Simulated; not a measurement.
The reference is CsPbBr3 in the cubic perovskite structure (space group Pm-3m, No. 221; a = 6.003 Å). Axes: x, y, z lie along the cube axes.

Structures relaxed with Kohn–Sham DFT with the PBE functional, run with PAW and 420 eV plane waves, spin-orbit coupling left out.

Base:

Simulated powder pattern, Cu Kα1, λ = 1.54056 Å (kinematic, ideal powder, no thermal factors, no anomalous dispersion; the 14 strongest lines at most, above 2 %, up to 2θ = 90°):

```csv
2θ (°),I/Imax (%),hkl
14.75,37,(100)
20.91,87,(110)
25.68,18,(111)
29.74,100,(200)
33.35,22,(210)
36.64,43,(211)
42.56,75,(220)
47.88,21,(310)
52.78,27,(222)
57.39,24,(321)
61.77,12,(400)
70.04,34,(420)
77.90,26,(422)
81.73,14,(510)
```

Now apply this change: biaxial strain +4.86 %, plane normal [001], relaxed out of plane (Cartesian); in-plane vectors clamped, the third vector and the atoms free.

After the change:

Simulated powder pattern, Cu Kα1, λ = 1.54056 Å (kinematic, ideal powder, no thermal factors, no anomalous dispersion; the 14 strongest lines at most, above 2 %, up to 2θ = 90°):

| 2θ (°) | d (Å) | I/Imax (%) | hkl |
|---|---|---|---|
| 14.06 | 6.295 | 36 | (100) |
| 19.93 | 4.451 | 43 | (110) |
| 20.57 | 4.314 | 80 | (101) |
| 25.00 | 3.558 | 25 | (111) |
| 28.33 | 3.147 | 100 | (200) |
| 30.15 | 2.962 | 43 | (002) |
| 35.27 | 2.542 | 42 | (211) |
| 36.41 | 2.466 | 19 | (112) |
| 40.50 | 2.225 | 38 | (220) |
| 41.85 | 2.157 | 69 | (202) |
| 51.31 | 1.779 | 38 | (222) |
| 66.36 | 1.407 | 18 | (420) |
| 67.33 | 1.390 | 17 | (402) |
| 74.59 | 1.271 | 25 | (422) |

The indices refer to the base's conventional cell; one index is shown for lines that coincide. The space group is now P4/mmm (No. 123).

No phonon test of stability was made. Many cubic perovskites are stable only at high temperature; tilts and polar distortions were not tested. This is not the structure that CsPbBr3 has at room temperature and ambient pressure.
